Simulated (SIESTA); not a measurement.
## Short convergence ladders for a (001) slab of HgSe (cut from a parent of space group no. 154; 6 atoms in the cell)

```yaml
crystal:
  lattice:
    - [4.43398, 0.00000, 0.00000]
    - [-2.21893, 3.84106, 0.00000]
    - [0.00000, 0.00000, 22.27619]
  atoms:
    - { symbol: Hg, position: [0.99646, 0.72001, 0.68576] }
    - { symbol: Hg, position: [0.27599, 0.27734, 0.53716] }
    - { symbol: Hg, position: [0.71881, 0.99876, 0.38854] }
    - { symbol: Se, position: [0.99740, 0.49266, 0.46285] }
    - { symbol: Se, position: [0.50419, 0.50538, 0.31424] }
    - { symbol: Se, position: [0.49061, 0.99860, 0.61147] }
```

Base method: SIESTA with GGA PBEsol, numerical atomic orbitals DZP, PseudoDojo PBEsol standard norm-conserving potentials (rewritten from UPF to PSML).

Base settings: XC.functional = GGA; XC.authors = PBEsol; potentials = PseudoDojo PBEsol standard; PAO.BasisSize = DZP; PAO.EnergyShift = 0.01 Ry; MeshCutoff = 400 Ry; kgrid.MonkhorstPack = 3 3 1; OccupationFunction = FD; ElectronicTemperature = 580.23 K; MaxSCFIterations = 150.

Core times come from one kind of shared machine, to one figure; runs under 30 s give none. They scatter so much that a coarse k-point mesh can seem dearer than a finer one, so they show no reliable saving between neighbouring steps.

**The vacuum**

The mesh stays at the base's, so the ladder's end is converged at best in this setting alone.

Only quantities that move along the ladder and can be compared are tabulated; forces are left out, as grid noise moves with the cell.

| vacuum between outermost atoms (Å) | free energy less the last step's (meV/atom) | core time / last (rough) |
|---|---|---|
| 3.0 | -272.19 | – |
| 4.0 | -68.66 | 0.5 |
| 5.0 | -29.17 | 0.5 |
| 6.0 | -21.47 | 0.5 |
| 7.0 | -16.77 | 0.5 |
| 8.0 | -13.65 | 0.6 |
| 10.0 | -9.20 | 0.7 |
| 12.0 | -6.91 | 0.5 |
| 14.0 | -5.28 | 0.7 |
| 17.0 | -3.31 | 0.8 |
| 20.0 | -2.08 | 0.8 |
| 25.0 | -0.70 | 0.9 |
| 30.0 | 0.00 | 1 |

Smallest vacuum between outermost atoms (Å) that holds the free energy within 1 meV/atom: not settled: the last two steps still differ by 0.70 meV/atom, over half the tolerance, so the ladder does not show it.

**The k-point mesh**

Only quantities that move along the ladder and can be compared are tabulated.

```tsv
kgrid.MonkhorstPack	free energy less the last step's (meV/atom)	largest difference of a force vector from the last step's (eV/Å)	core time / last (rough)
2 2 1	96.50	0.243	0.6
3 3 1	10.06	0.064	0.5
4 4 1	0.74	0.037	0.4
5 5 1	-1.06	0.012	0.5
6 6 1	-1.00	0.013	0.3
7 7 1	-0.35	0.004	0.4
9 9 1	0.04	0.001	0.3
10 10 1	0.02	0.001	0.5
12 12 1	0.00	0.000	0.8
14 14 1	-0.01	0.000	0.9
16 16 1	0.00	0.000	1
19 19 1	0.00	0.000	1
22 22 1	0.00	0.000	1
```

Coarsest kgrid.MonkhorstPack that holds the free energy within 0.5 meV/atom of the last step, with all finer ones: 7 7 1; the step before is off by 1.0 meV/atom.

Coarsest kgrid.MonkhorstPack that holds the forces within 0.01 eV/Å of the last step, with all finer ones: 7 7 1; the step before is off by 0.013 eV/Å.

**The cutoff of the real-space grid**

The mesh stays at the base's, so the ladder's end is converged at best in this setting alone.

Only quantities that move along the ladder and can be compared are tabulated.

| MeshCutoff | free energy less the last step's (meV/atom) | largest difference of a force vector from the last step's (eV/Å) | core time / last (rough) |
|---|---|---|---|
| 200 Ry (205 Ry used) | -21.95 | 0.036 | – |
| 240 Ry (243 Ry used) | -19.04 | 0.033 | 0.3 |
| 280 Ry (300 Ry used) | -10.75 | 0.024 | 0.4 |
| 340 Ry (348 Ry used) | -4.55 | 0.015 | 0.6 |
| 400 Ry (406 Ry used) | -4.07 | 0.016 | 0.6 |
| 480 Ry (501 Ry used) | -1.95 | 0.011 | 0.7 |
| 600 Ry (674 Ry used) | -0.74 | 0.010 | 1 |
| 800 Ry (821 Ry used) | 0.00 | 0.000 | 1 |

State of the free energy at the end of the ladder: still drifting one way, by 2.0 meV/atom over the last two steps, so the last step is no safe reference.

Two neighbours can agree and both be off: 340 Ry and 400 Ry differ by 0.48 meV/atom in the free energy, yet lie 4.55 and 4.07 meV/atom from the last step.

On the base run: the starting cell comes from a database of computed structures (which also holds hypothetical and non-ambient phases and stackings), without a prior relaxation at this level. The slab is cut from that crystal, and its faces are unrelaxed. Its lattice was rescaled by up to half a per cent. Spin polarisation is off, though cut faces can carry moments; the slab shows no gap. The two faces of this cut differ, and no dipole correction was used. Values carry the incompleteness of an atom-centred basis. In the base run, forces exceed 1 eV/Å. Without a gap this mesh is coarse (it stands for a supercell whose shortest in-plane vector is 13 Å).

Left out of this page: 1 run of the series outside the window shown, repeating another row's setting, or not comparable.
